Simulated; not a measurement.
```
CELL_PARAMETERS angstrom
      4.12443     0.00000     0.00000
     -2.06221     3.57186     0.00000
      0.00000     0.00000     6.70873
ATOMIC_POSITIONS crystal
  Cd 0.66667 0.33333 0.50019
  Cd 0.33333 0.66667 0.00019
  S  0.66667 0.33333 0.87681
  S  0.33333 0.66667 0.37681
```

Relaxed-ion tensors in this frame from PBEsol. Proper piezoelectric stress tensor e (C/m²):

```
 0.00   0.00   0.00   0.00  -0.17   0.00
 0.00   0.00   0.00  -0.17   0.00   0.00
-0.22  -0.22   0.41   0.00   0.00   0.00
```

Stiffness C (GPa):

```
85.8  52.3  45.0   0.0   0.0   0.0
52.3  85.8  45.0   0.0   0.0   0.0
45.0  45.0  94.6   0.0   0.0   0.0
 0.0   0.0   0.0  15.0   0.0   0.0
 0.0   0.0   0.0   0.0  15.0   0.0
 0.0   0.0   0.0   0.0   0.0  16.7
```

Task: Obtain the piezoelectric strain tensor d.

Result: d = e S with S = C⁻¹, in pC/N:

```
  0.0    0.0    0.0    0.0  -11.3    0.0
  0.0    0.0    0.0  -11.3    0.0    0.0
 -4.4   -4.4    8.5    0.0    0.0    0.0
```
Away from Γ the polar cell without biaxial strain shows no imaginary mode on a 2×2×2 mesh.
